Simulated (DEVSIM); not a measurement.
System: W/Ta2O5/SiO2/p-Si capacitor, at 400 K.

```
layer (left to right)  material  thickness (nm)  Na (cm⁻³)
---------------------  --------  --------------  ---------
1                         Ta2O5            24.0          -
2                          SiO2            1.20          -
3                            Si            5500     1.1e16
```

Metal gate on the left, work function 4.6 eV. Fixed charge at the semiconductor interface 0 cm⁻² (in units of +e); no interface traps.

This is a model device: material constants are rounded textbook-type values typed into the input, and sizes, dopings and lifetimes were drawn at random. Values at 300 K; Nc and Nv go as T^1.5, mobilities as T to minus their exponent, the gap by Varshni's rule with the affinity fixed.

```csv
parameter,Ta2O5,SiO2,Si
gap (eV),4.4,9,1.124
affinity (eV),3.3,0.9,4.05
permittivity,24,3.9,11.7
Nc (cm⁻³),-,-,2.86e19
Nv (cm⁻³),-,-,3.1e19
Varshni α (eV/K),-,-,0.000473
Varshni β (K),-,-,636
```

Simulated with DEVSIM: 1D Poisson equation in equilibrium, Boltzmann statistics, complete ionisation; no quantum confinement or tunnelling. Metal contacts follow the ideal Schottky-Mott rule: no Fermi-level pinning, no interface dipoles.

The temperature was swept, all else fixed.

| temperature (K) | threshold voltage (band bending 2φF) (V) | minimum of the low-frequency capacitance (μF/cm²) | flat-band voltage (V) |
|---|---|---|---|
| 250 | 0.47 | 0.0356 | -0.42 |
| 300 | 0.42 | 0.0380 | -0.37 |
| 350 | 0.38 | 0.0430 | -0.31 |
| 400 | 0.33 | 0.0476 | -0.26 |
| 450 | (withheld) | (withheld) | -0.20 |
| 500 | 0.23 | 0.0708 | -0.14 |

Question: Fill in the missing entries.

Answer: 
- 450, threshold voltage (band bending 2φF) (V): 0.28
- 450, minimum of the low-frequency capacitance (μF/cm²): 0.0570
